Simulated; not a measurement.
Response to strain in CdSe

The reference is CdSe in the wurtzite structure (space group P6_3mc, No. 186).

```yaml
crystal:
  lattice:
    - [4.30194, 0.00000, 0.00000]
    - [-2.15097, 3.72559, 0.00000]
    - [0.00000, 0.00000, 7.02103]
  atoms:
    - { symbol: Cd, position: [0.33333, 0.66667, 0.00013] }
    - { symbol: Cd, position: [0.66667, 0.33333, 0.50013] }
    - { symbol: Se, position: [0.33333, 0.66667, 0.37587] }
    - { symbol: Se, position: [0.66667, 0.33333, 0.87587] }
```

Strains are applied to the cell and any free atomic positions relax.

Method: DFT with PBEsol, PAW potentials and a 420 eV plane-wave cutoff, no spin-orbit coupling.

Notes on the quantities. energy relative to the base: free energy F.

| isotropic strain (%) | energy relative to the base (meV/atom) |
|---|---|
| -3 | 41.3 |
| -2.4 | 25.8 |
| -1.8 | 14.2 |
| -1.2 | ? |
| -0.6 | 1.5 |
| 0 | 0.0 |

Task: Fit ΔE = Aε² + Bε³ (ε in %) to the rows shown and predict the withheld row.

Result: Least squares on the printed values gives A = 4.06 and B = -0.18 meV/atom (largest residual 0.0 meV/atom); this predicts 6.2 meV/atom, and the run gives 6.2 meV/atom, in agreement.

No phonon test of stability was made.
